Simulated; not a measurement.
**Rock-salt LaN**

Calculation: BLYP (PAW).

Run with plane-wave cutoff 520 eV, 12×12×12 k mesh, Fermi–Dirac smearing 0.01 eV, scalar-relativistic PAW data made under PBE.

Cell (measured lattice):

```yaml
crystal:
  lattice:
    - [0.00000, 2.65250, 2.65250]
    - [2.65250, 0.00000, 2.65250]
    - [2.65250, 2.65250, 0.00000]
  atoms:
    - { symbol: La, position: [0.00000, 0.00000, 0.00000] }
    - { symbol: N, position: [0.50000, 0.50000, 0.50000] }
```

* **band gap**: 0.07 eV
* **Γ–Γ gap**: 3.26 eV

Note: cell and atoms aren't relaxed at this level (pressure 5.1 GPa).

Spin–orbit coupling is not included; it can close the smallest gap of 0.07 eV.

The program is a first-principles code.
